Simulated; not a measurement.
Cell and atoms of amorphous alumina (Al$_{32}$O$_{48}$):

```yaml
crystal:
  lattice:
    - [9.77421, 0.00000, 0.00000]
    - [0.00000, 9.77421, 0.00000]
    - [0.00000, 0.00000, 9.77421]
  atoms:
    - { symbol: Al, position: [0.31620, 0.04184, 0.18646] }
    - { symbol: Al, position: [0.49988, 0.82699, 0.79149] }
    - { symbol: Al, position: [0.53861, 0.89123, 0.36998] }
    - { symbol: Al, position: [0.14134, 0.23268, 0.86166] }
    - { symbol: Al, position: [0.49109, 0.13617, 0.90357] }
    - { symbol: Al, position: [0.26811, 0.06071, 0.67062] }
    - { symbol: Al, position: [0.61857, 0.42666, 0.98405] }
    - { symbol: Al, position: [0.46879, 0.50325, 0.28178] }
    - { symbol: Al, position: [0.06079, 0.26359, 0.17276] }
    - { symbol: Al, position: [0.80977, 0.14485, 0.40830] }
    - { symbol: Al, position: [0.27160, 0.79340, 0.58534] }
    - { symbol: Al, position: [0.73922, 0.89758, 0.90660] }
    - { symbol: Al, position: [0.39861, 0.75152, 0.11351] }
    - { symbol: Al, position: [0.18128, 0.48023, 0.43532] }
    - { symbol: Al, position: [0.51940, 0.20783, 0.33785] }
    - { symbol: Al, position: [0.95600, 0.36479, 0.62270] }
    - { symbol: Al, position: [0.16867, 0.53067, 0.11166] }
    - { symbol: Al, position: [0.94101, 0.77068, 0.14528] }
    - { symbol: Al, position: [0.92605, 0.46850, 0.94143] }
    - { symbol: Al, position: [0.97160, 0.01455, 0.95862] }
    - { symbol: Al, position: [0.07367, 0.03841, 0.36778] }
    - { symbol: Al, position: [0.65965, 0.39540, 0.52201] }
    - { symbol: Al, position: [0.85725, 0.84654, 0.40253] }
    - { symbol: Al, position: [0.48224, 0.59995, 0.54021] }
    - { symbol: Al, position: [0.36365, 0.32162, 0.06574] }
    - { symbol: Al, position: [0.37100, 0.58575, 0.86213] }
    - { symbol: Al, position: [0.00428, 0.66646, 0.62658] }
    - { symbol: Al, position: [0.75364, 0.60177, 0.73832] }
    - { symbol: Al, position: [0.99091, 0.95480, 0.65699] }
    - { symbol: Al, position: [0.77810, 0.19805, 0.11248] }
    - { symbol: Al, position: [0.07982, 0.72939, 0.88901] }
    - { symbol: Al, position: [0.68903, 0.68172, 0.17392] }
    - { symbol: O, position: [0.38198, 0.65409, 0.69473] }
    - { symbol: O, position: [0.90404, 0.80467, 0.57024] }
    - { symbol: O, position: [0.99940, 0.88601, 0.28814] }
    - { symbol: O, position: [0.89821, 0.33647, 0.07470] }
    - { symbol: O, position: [0.81053, 0.28649, 0.53436] }
    - { symbol: O, position: [0.00073, 0.59966, 0.07354] }
    - { symbol: O, position: [0.18840, 0.14039, 0.26435] }
    - { symbol: O, position: [0.12235, 0.43256, 0.26475] }
    - { symbol: O, position: [0.44123, 0.43097, 0.93230] }
    - { symbol: O, position: [0.57276, 0.97899, 0.87627] }
    - { symbol: O, position: [0.28489, 0.87799, 0.14084] }
    - { symbol: O, position: [0.94639, 0.63364, 0.81264] }
    - { symbol: O, position: [0.60857, 0.51490, 0.65532] }
    - { symbol: O, position: [0.82562, 0.70590, 0.28722] }
    - { symbol: O, position: [0.43469, 0.33094, 0.23006] }
    - { symbol: O, position: [0.67324, 0.76584, 0.77173] }
    - { symbol: O, position: [0.00739, 0.35442, 0.80742] }
    - { symbol: O, position: [0.87551, 0.53110, 0.60348] }
    - { symbol: O, position: [0.54496, 0.78200, 0.22099] }
    - { symbol: O, position: [0.19156, 0.35966, 0.02882] }
    - { symbol: O, position: [0.14894, 0.65009, 0.51429] }
    - { symbol: O, position: [0.68845, 0.20443, 0.27300] }
    - { symbol: O, position: [0.10227, 0.09178, 0.74002] }
    - { symbol: O, position: [0.19878, 0.97017, 0.51414] }
    - { symbol: O, position: [0.62689, 0.24504, 0.98660] }
    - { symbol: O, position: [0.03849, 0.85498, 0.00952] }
    - { symbol: O, position: [0.45628, 0.72733, 0.94222] }
    - { symbol: O, position: [0.38263, 0.14173, 0.04898] }
    - { symbol: O, position: [0.88272, 0.96023, 0.80594] }
    - { symbol: O, position: [0.11805, 0.80527, 0.72101] }
    - { symbol: O, position: [0.33873, 0.18574, 0.79299] }
    - { symbol: O, position: [0.07982, 0.14361, 0.00900] }
    - { symbol: O, position: [0.77549, 0.77131, 0.04054] }
    - { symbol: O, position: [0.80860, 0.03669, 0.03656] }
    - { symbol: O, position: [0.33715, 0.58850, 0.17050] }
    - { symbol: O, position: [0.60657, 0.53232, 0.40273] }
    - { symbol: O, position: [0.94287, 0.05000, 0.50271] }
    - { symbol: O, position: [0.11226, 0.35757, 0.54327] }
    - { symbol: O, position: [0.44899, 0.04136, 0.31635] }
    - { symbol: O, position: [0.75149, 0.48998, 0.88632] }
    - { symbol: O, position: [0.36024, 0.50594, 0.43608] }
    - { symbol: O, position: [0.60927, 0.52458, 0.13593] }
    - { symbol: O, position: [0.44629, 0.77865, 0.48219] }
    - { symbol: O, position: [0.20935, 0.61093, 0.93172] }
    - { symbol: O, position: [0.93878, 0.16436, 0.27452] }
    - { symbol: O, position: [0.70817, 0.95582, 0.40521] }
    - { symbol: O, position: [0.37020, 0.91618, 0.70244] }
    - { symbol: O, position: [0.54040, 0.26192, 0.50290] }
```

Methods: PBE, scalar-relativistic without spin-orbit coupling; HSE06, scalar-relativistic without spin-orbit coupling. Neutral PBE cell, which sets geometry, pressure and energy: sampling: a 2×2×2 Γ-centred mesh; Fermi-Dirac width 0.02 eV; no spin polarisation. Exact exchange is cut at the faces of this 10 Å cell, which leaves hybrid gaps a finite-size error.

It comes from a melt-quench run on a machine-learned potential (CHGNet), relaxed afterwards by DFT. O atoms were pushed apart during the dynamics, to hinder bonds among them. It is a model cell: composition and starting density were chosen by hand, and all elements were melted together. No dispersion term was used. The simulated quench is rapid and tends to freeze in more defects than a deposited or slowly cooled glass has. One small periodic cell is one sample of the glass; other quenches scatter about these values. The volume was free in the relaxation, at fixed shape.

### Question
Give the pressure, the energy against reference phases and the spacing of the highest filled and lowest empty levels.

### Answer

The pressure on a 2×2×2 Γ-centred mesh comes out as -0.04 GPa and the largest force and stress component on that mesh (the relaxation ran on the zone centre alone) is 0.02 eV/Å and 2.2 GPa. The energy relative to corundum (lowest mix at this level among the phases computed, not always the ambient ones) comes out as 0.165 eV/atom and the level gap on a 2×2×2 Γ-centred mesh (PBE) is 3.46 eV. The level gap at the zone centre (PBE) is 3.50 eV and the level gap at the zone centre (HSE06) is 5.17 eV. The distance between the nearest levels spread over more than a fifth of the atoms or a third of the atoms of their main element (six at least) (PBE, zone centre) comes out as 3.99 eV.

### Question
At PBE and the zone centre, how localised are the states just below and above the Fermi level (participation number: the atoms over which a state spreads)?

### Answer
The highest filled state is spread over 3.3 atoms' worth, largest on O80, with weights by element (charge in smoothed Voronoi cells) O 0.95, Al 0.05. The lowest empty state is spread over 57.1 atoms' worth, largest on Al6, with weights by element (charge in smoothed Voronoi cells) O 0.58, Al 0.42.

At PBE the levels at the filled edge of the gap are localised (band-tail or defect states), and the nearest spread-out levels lie 4.0 eV apart at the zone centre.

Cut-offs for bonds: Al-Al 2.66 Å, Al-O 2.42 Å, O-O 1.58 Å. Two cations that share two anions don't count as bonded, nor two that share one unless they lie closer than Al-Al 2.59 Å.

Added carriers, by PBE, scalar-relativistic without spin-orbit coupling on the zone centre alone. Charged cells keep the cell fixed and stand in a uniform background, with no image correction, at a width of 0.01 eV; where the count is odd the moment is locked at 1 μB, unless the neutral cell bore moments. Each starts from the undistorted neutral geometry alone. PBE's self-interaction favours spread-out carriers, so it can miss traps that a hybrid finds.

### Question
What happens at PBE when the cell takes an extra electron and the atoms relax?

### Answer
Relaxation lowers the charged cell by 0.05 eV. The largest moves are Al6 0.09 Å, O52 0.05 Å, Al4 0.05 Å, O56 0.04 Å. The level that holds the added charge spreads over 44.2 atoms' worth, most on Al6 (weight 0.08): a carrier spread over the cell. No bond crosses its cut-off with a change of over 0.15 Å (metal-metal contacts aside). Made neutral again at that geometry, the cell lies +0.07 eV from the neutral start.

### Question
What happens at PBE when the cell takes a hole and the atoms relax?

### Answer
Relaxation lowers the charged cell by 0.17 eV. The largest moves are Al22 0.41 Å, O80 0.33 Å, O68 0.17 Å, O50 0.15 Å. The level that was emptied spreads over 3.6 atoms' worth, most on O80 (weight 0.49): a localised (trapped) carrier, which neighbours of that atom can share. Bonds formed: Al22-O50. Made neutral again at that geometry, the cell lies +0.68 eV from the neutral start.
